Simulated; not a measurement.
System: interstitial Rb in RbCl (Fm-3m) (charge state +1). The step: a concerted move, in which Rb travels most; the atom moves 3.34 Å along (0.00, 0.00, 0.50) of the unit cell; the moving atom starts with neighbours 4 Cl at 2.99; 4 Rb at 3.44 Å and ends with 4 Cl at 2.99; 4 Rb at 3.44 Å. A PBE band (plane-wave PAW, the Γ point alone, 64 host sites, 52 SCF runs with any check of the saddle's order, static, no finite-size correction) gives a forward barrier of 0.48 eV. The check of the saddle point's order was inconclusive, and it lies on a symmetry element of the cell, where a band can be held. The charge state is imposed; whether it is stable for some Fermi level was not computed. Sites that were not tried may lie lower.

Single points at the band's start and saddle point can refine it. Rough cost of one point, in units of the band's mean SCF on the same machine:

| Level | Cost of one point |
|---|---|
| PBE, a 2×2×2 k-point mesh shifted by half a step | about 7 |
| r2SCAN at 500 eV, the Γ point alone | about 3 |

### Question
Which of these move the barrier by more than 0.1 eV, and how far does each move it?

### Answer
Not one does. PBE, a 2×2×2 k-point mesh shifted by half a step: +0.02 eV; r2SCAN at 500 eV, the Γ point alone: +0.03 eV. Each functional is compared with PBE at the same k-points.

The program is a code for electronic structure.
